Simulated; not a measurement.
Worked example: self-consistent single point of Na2S (P1, 3 atoms in the cell) in the unnamed code

Method of the run: LDA (PW92), PAW files made with PBE (plane waves; the unnamed code).

This input was run:

Unnamed-code input:
```yaml
crystal:
  lattice:
    - [0.00000000, 3.24915500, 3.24915500]
    - [3.24915500, 0.00000000, 3.24915500]
    - [3.24915500, 3.24915500, 0.00000000]
  atoms:
    - { symbol: Na, position: [0.25299600, 0.27060700, 0.22833000] }
    - { symbol: Na, position: [0.72679300, 0.75743000, 0.76638600] }
    - { symbol: S, position: [0.02021100, -0.02803700, 0.00528400] }
basis:
  ecutwfc: 30.9 Ry
kpoints:
  mp_grid:
    grid: [6, 6, 6]
hamiltonian:
  xc: lda
  pseudopotentials:
    paw: { folder: ./paw }
    kind: paw
scf:
  occupations:
    method: fixed
output:
  forces: true
  eigenvalues: true
  stress: true
```

Output (repeated stretches shortened):

```
WARN dft: RAYON_NUM_THREADS=1 ignored (pool sized by the plan → 1); use --threads N
Pseudopotentials: kind: paw
Pseudopotential: Na, paw, valence charge 9
Pseudopotential: S, paw, valence charge 6
Crystal: 3 atoms, lattice volume = 68.603 Å³
Basis set: ecut = 420.4159175005146 eV, 1363 PW (Γ)
Bands: 16, of which v1, the nominal top of the filled ones, is band 12 counted from 1 (11 counted from 0)
Symmetry: 1 space group operations
Space group: P1 (ITA 1), of the structure as read, at distance tolerance 4.1e-5 Å
k-points: 112 of 216 (time reversal used)
PAW frozen core: Na, regenerated for the run's functional, and the local potential with it
PAW frozen core: S, regenerated for the run's functional, and the local potential with it
Initial density: superposition of atomic densities (chi_scale 0.1, normalization cell, long waves kept (reshape's long-wave potential 0.00 eV rms))
Initial wavefunctions: pseudopotential atomic-orbital guess
Eigensolver: davidson
Functional: x = slater, c = lda
SCF iter   1: F=—  HF=-3806.244299 eV  |F-HF|=—  |Δ(HF+E_count)|=         —  Δρ=3.48e-2  dr2=6.41e-1  ethr=3.10e-3  ⟨swp⟩=5.0  Hψ=8674  notcnv=0  defer=209
all-band conjugate gradients solve this SCF's bands
preconditioner: auto → none
SCF iter   2: F=—  HF=-3805.999273 eV  |F-HF|=—  |Δ(HF+E_count)|=   2.45e-1  Δρ=8.52e-3  dr2=6.67e-2  ethr=2.67e-3  ⟨swp⟩=2.0  Hψ=4100  notcnv=0  defer=179
SCF iter   3: F=—  HF=-3805.991153 eV  |F-HF|=—  |Δ(HF+E_count)|=   8.12e-3  Δρ=3.07e-3  dr2=6.71e-3  ethr=2.78e-4  ⟨swp⟩=2.0  Hψ=2029  notcnv=0  defer=223
SCF iter   4: F=—  HF=-3805.991199 eV  |F-HF|=—  |Δ(HF+E_count)|=   4.58e-5  Δρ=1.11e-3  dr2=1.88e-3  ethr=2.79e-5  ⟨swp⟩=3.0  Hψ=2592  notcnv=0  defer=224
SCF iter   5: F=—  HF=-3805.990686 eV  |F-HF|=—  |Δ(HF+E_count)|=   5.13e-4  Δρ=1.02e-4  dr2=4.95e-6  ethr=7.85e-6  ⟨swp⟩=2.2  Hψ=2480  notcnv=0  defer=224
SCF iter   6: F=—  HF=-3805.990691 eV  |F-HF|=—  |Δ(HF+E_count)|=   5.11e-6  Δρ=2.52e-5  dr2=5.78e-7  ethr=2.06e-8  ⟨swp⟩=2.1  Hψ=2380  notcnv=0  defer=3
SCF iter   7: F=-3805.990691 eV  HF=-3805.990691 eV  |F-HF|=1.88e-8  |Δ(HF+E_count)|=   1.20e-7  Δρ=5.44e-6  dr2=2.55e-8  ethr=4.17e-10  ⟨swp⟩=7.6  Hψ=8722  notcnv=0
SCF 1 converged in 7 iterations: F = -3805.990691 eV  dr2 = 2.55e-8
SCF converged after 7 iterations
Free energy (F): -3805.990691 eV
Harris-Foulkes:  -3805.990691 eV  (|F-HF|=1.88e-8)
Internal energy: -3805.990691 eV  (E = F + TS)
E sigma→0 (E₀):  -3805.990691 eV
Fermi energy:    1.891532 eV
--- Per-component energies (eV) ---
  E_band       = -444.685128
  E_kinetic    = 333.531350
  E_local      = -3125.233778  (includes V_loc(G=0)·N_el)
  E_nonlocal   = 593.515677
  E_hartree    = 1069.885457
  E_xc         = -161.463327
  E_vxc        = -178.296816  (∫ρ·V_xc dr)
  E_paw        = -1126.087165  (= ΣΔE_a)
  E_vpaw       = -207.973535  (= ΣTr[D̂ρ^β])
  E_aug_tail   = 0.000018  (compensation charges beyond the density's cutoff)
  E_ewald      = -1390.573901
  E_core_change = 0.434978  (= ΣΔE_core)
  E_smearing   = -0.000000  (= −TS)
  E_closure    = -0.000000  (closes the sum)
  Σ components = -3805.990691   (vs F -3805.990691, Δ=0.00e0)
--- Forces (eV/Å), atoms counted from 1 ---
  atom   1  Na    -0.11423957     0.26499247    -0.29385495
  atom   2  Na    -0.28431396     0.14376386     0.20926818
  atom   3  S      0.39854203    -0.40874545     0.08458619
  max |Σ_I F_I| component: 1.15e-5 eV/Å
--- Stress (GPa, compression-positive) ---
       -1.160735      -0.708249       0.194343
       -0.708249      -1.217825       0.091437
        0.194343       0.091437      -1.007696
  P = ⅓ Tr σ = -1.1288 GPa (-11.288 kbar)
  The stress holds the Pulay correction. Without it, at fixed plane waves, as pw.x and ABINIT print it: P = -1.1393 GPa
--- Band table (eV; the first three rows and the last of 112) ---
  k-point 0: bands = ["-47.8264", "-47.8116", "-20.3704", "-20.3670", "-20.3636", "-20.3084", "-20.3040", "-20.3020", "-8.3082", "1.7845", "1.8168", "1.8915", "4.1305", "9.4063", "9.4197", "9.4485"]
  k-point 1: bands = ["-47.8255", "-47.8125", "-20.3677", "-20.3641", "-20.3600", "-20.3142", "-20.3081", "-20.3056", "-8.2459", "1.2479", "1.7513", "1.7809", "4.9395", "9.0090", "9.4709", "9.5520"]
  k-point 2: bands = ["-47.8231", "-47.8147", "-20.3609", "-20.3560", "-20.3504", "-20.3277", "-20.3189", "-20.3145", "-8.1166", "0.4460", "1.6833", "1.7098", "6.0329", "8.4463", "9.0244", "9.0804"]
  k-point 111: bands = ["-47.8190", "-47.8188", "-20.3598", "-20.3484", "-20.3424", "-20.3367", "-20.3310", "-20.3153", "-8.0423", "0.0920", "1.6584", "1.7295", "6.4317", "8.1726", "8.7932", "8.8785"]
```

The run converged in 7 iterations.

The starting cell comes from a database of computed structures (which also holds hypothetical and non-ambient phases and stackings), without a prior relaxation at this level. Its atoms were displaced at random from the sites of space group no. 225. The unnamed code's pressure includes its estimate of the finite-basis (Pulay) stress.
